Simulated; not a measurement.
A thin layer of composition WSe2 (3 atoms a cell, 3.4 Å from the lowest to the highest atom), built from the crystal WSe2 of space group 194, at the in-plane lattice given

The numbers are results of PBE with D3(BJ) dispersion (plane waves to 420 eV, PAW), not measurements.

Set-up: 3 atoms; mesh 9x9x1; 0.025 eV smearing; dipole correction on; all atoms relaxed; symmetry of the start imposed; no spin, no spin-orbit, no U.

End structure:

```yaml
crystal:
  lattice:
    - [3.28200, 0.00000, 0.00000]
    - [-1.64100, 2.84230, 0.00000]
    - [0.00000, 0.00000, 20.50000]
  atoms:
    - { symbol: W, position: [0.00000, 0.00000, 0.47171] }
    - { symbol: Se, position: [0.66667, 0.33333, 0.55394] }
    - { symbol: Se, position: [0.66667, 0.33333, 0.38948] }
```

The gap of the slab on its k-mesh comes out as 1.69 eV and the highest filled level below the top vacuum level comes out as 5.05 eV. The energy released by relaxation is 0.005 eV and the cost is very roughly 50 core-seconds.
